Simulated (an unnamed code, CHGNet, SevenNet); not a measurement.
# C axis length of Hf2Si (I4/mcm, No. 140, 6 atoms in the cell; start mp-9938) at several levels of theory

No measured value is used here.

| level (code) | value (Å) |
|---|---|
| CHGNet 0.3.0 | 5.443 |
| CHGNet-r²SCAN | 5.536 |
| SevenNet-0 | 5.204 |
| LDA (unnamed code) | ? |
| PBE (unnamed code) | ? |
| PBEsol (unnamed code) | 5.143 |
| PBE-D3(BJ) (unnamed code) | 5.143 |
| PBE-D4 (unnamed code) | 5.166 |
| r²SCAN (unnamed code) | 5.168 |
| r²SCAN-D4 (unnamed code) | 5.160 |
| r²SCAN+rVV10 (unnamed code) | 5.155 |

Q: What belongs in the gaps?

A: 
- LDA (unnamed code), value (Å): 5.104
- PBE (unnamed code), value (Å): 5.194

Density-functional levels without +SOC have no spin–orbit coupling. CHGNet 0.3.0, CHGNet-r²SCAN, SevenNet-0, LDA, PBE, PBEsol, PBE-D3(BJ), PBE-D4, r²SCAN, r²SCAN-D4, r²SCAN+rVV10: the relaxation could not lower the start's symmetry, so the cell can be a saddle point above a distorted one. The unnamed code's density-functional and Hartree–Fock values are scalar-relativistic unless marked +SOC, with PAW data made under PBE.

Machine-learned potentials (CHGNet 0.3.0, CHGNet-r²SCAN, SevenNet-0) are trained on DFT data: a solid inside that data is no test of them.

A start named mp-… is a Materials Project structure, which need not be a measured phase.
